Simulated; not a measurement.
KNbO$_{3}$ under load (space group Pm-3m), PBEsol with spin-orbit coupling, rigid bands. Condition of this run: hydrostatic pressure 2 GPa (the target of the relaxation). Band gap 1.51 eV, N_c = 2.56e19 cm⁻³ and N_v = 4.18e20 cm⁻³ at 300 K, conductivity masses of 0.453 mₑ (electrons) and 1.99 mₑ (holes). Take k_BT = 0.02585 eV.

Find the intrinsic carrier density and the intrinsic Fermi level.

n_i = √(N_c N_v) exp(−E_g/2k_BT) = 1.03e20 × exp(−29.20) = 2.1e7 cm⁻³. The level lies (k_BT/2) ln(N_v/N_c) = 36 meV from mid-gap (positive towards the conduction band). Each 0.1 eV added to the gap lowers n_i by a factor of 6.9.

What thermal injection velocity √(2k_BT/πm) limits a ballistic channel?

7.99e6 cm/s for electrons and 3.81e6 cm/s for holes, a ratio of √(m_h/m_e) = 2.10, for dilute carriers.

What built-in voltage has an abrupt junction with N_A = 1e17 and N_D = 1e18 cm⁻³, all dopants ionised?

V_bi = E_g/e − (k_BT/e) ln(N_c N_v/(N_A N_D)) = 1.51 − 0.02585 × 11.58 = 1.21 V, for the computed gap.

Rigid bands with the computed gap; masses take one relaxation time for all states.

KNbO3 under load (space group Pm-3m): a high-temperature phase held by its symmetry.
